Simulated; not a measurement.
## Cs2AgBiBr6: biaxial strain +2.75 %, plane normal [111], relaxed out of plane

Consider Cs₂AgBiBr₆ (space group Fm-3m, No. 225; a = 11.187 Å). Axes: x, y, z lie along the cube axes.

One thing is altered: biaxial strain +2.75 %, plane normal [111], relaxed out of plane (Cartesian); in-plane vectors clamped, the third vector and the atoms free.

Calculations: PBEsol, without spin-orbit coupling. Settings: 5×5×5 k-points, 0.05 eV Fermi–Dirac smearing.

Volume per atom: 35.77 Å³ (base 35.00 Å³)
Space group: R-3m (No. 166) (base Fm-3m (No. 225))
Energy relative to the base (free energy F): +5.0 meV/atom
Pressure (mean of the normal stresses, compression positive): -0.54 GPa (base 0.00 GPa)
Band gap: 1.06 eV (base 1.10 eV)
Gap character: indirect, F → T
Smallest direct gap: 2.11 eV (base 2.23 eV)
Electron mass: 0.37 mₑ along k, 0.25 mₑ across (at T) (base 0.36 mₑ along k, 0.25 mₑ across (at L))
Out-of-plane strain: -3.19 %
Ratio −ε⊥/ε∥: 1.16

Final structure (turned so that z lies along the plane normal):

```xyz
10
Lattice="8.1281 0.0000 0.0000 4.0641 7.0392 0.0000 4.0641 -2.3464 6.2526" Properties=species:S:1:pos:R:3 pbc="T T T"
Cs     8.1281     0.0000     4.7288
Cs     8.1281     4.6928     1.5238
Ag     4.0641     2.3464     3.1263
Bi     0.0000     0.0000     0.0000
Br     6.0824     1.1811     1.6052
Br    10.1739     3.5117     4.6474
Br     4.0641     4.6769     1.6052
Br     4.0641     0.0158     4.6474
Br     2.0458     1.1811     1.6052
Br     6.0824     3.5117     4.6474
```

Cost of the whole job for the changed cell (relaxation, final SCF and bands): very roughly 6 core-minutes.

Spin-orbit coupling, missing from the scalar runs, can matter with Bi. Masses are band curvatures over ±0.01 Å⁻¹ around the edge. Along k means along the line from Γ to the band edge. No phonon test of stability was made. Labels are those of the standard path for the cell's own space group.
